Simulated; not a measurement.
**Formation energies of silicides: r2SCAN from PBE**

Each is the energy of the compound less that of its elements in their usual solids (graphite, black P, α-B, solid Br, I and Hg) or diatomic gases, per atom. Values in eV/atom. Rows that turn metallic or change their spin order or moment between the two levels are left out.

All numbers come from an electronic-structure code, plane waves with PAW, the program's default PAW set, cutoff 420 eV, 500 eV for r2SCAN. The structures are at rest with PBE; other levels are single points on them. Neutral cells; Fermi-Dirac smearing of at most 0.10 eV in the solids, energies taken to zero width. The lattices are those relaxed with PBE, so at other levels the solids can be strained, which adds to the spread. A dispersion term (D3(BJ), or D4 for r2SCAN) was computed beside these levels and is taken off wherever the name lacks it. No zero-point or thermal terms. The runs are scalar-relativistic, without spin-orbit coupling. No search over spin orders was made beyond those shown. † marks rows with a model cell or a structure that isn't matched here to a measured phase.
- A relaxation starts from a structure prepared with the learned potential CHGNet (row 8).
- A relaxation runs on a coarser mesh than the energies (row 8).

```tsv
system	spin state with PBE	PBE	r2SCAN
1. BeSi (CsCl type) †	solids without spin	0.52	0.61
2. BiSi2 (Cmcm) †	solids without spin	0.46	0.59
3. BeSi (zinc blende) †	solids without spin	0.89	0.98
4. WSi12 (P6/mmm) †	solids without spin	0.37	0.46
5. YScSi2 (Pmma) †	solids without spin	-0.83	-0.88
6. Y3Si5 (P-62m) †	solids without spin	-0.69	-0.72
7. NiSi2 (Fm-3m)	elemental Ni (the reference): net moment 0.6 μB a cell	-0.35	-0.35
8. Rb4Si23 (Pm-3n) †	solids without spin	0.01	[?]
```

What does a linear fit of the r2SCAN value to the PBE value predict for the withheld row, and how well does it hold?

With x = the PBE value and y = the r2SCAN value, the seven complete rows give Σx = 0.37, Σy = 0.69, Σx² = 2.6985, Σxy = 2.9807. The slope is b = (nΣxy − ΣxΣy)/(nΣx² − (Σx)²) = 1.099 and the intercept a = (Σy − bΣx)/n = 0.040 eV/atom. The fitted rows themselves scatter about the line by 0.02 eV/atom (root mean square; median size 0.01), most for row 2 (0.04). For row 8, x = 0.01 gives y = 0.040 + (1.099) × (0.01) = 0.05 eV/atom. The run itself gives 0.00 eV/atom, so the line misses by 0.05 eV/atom.
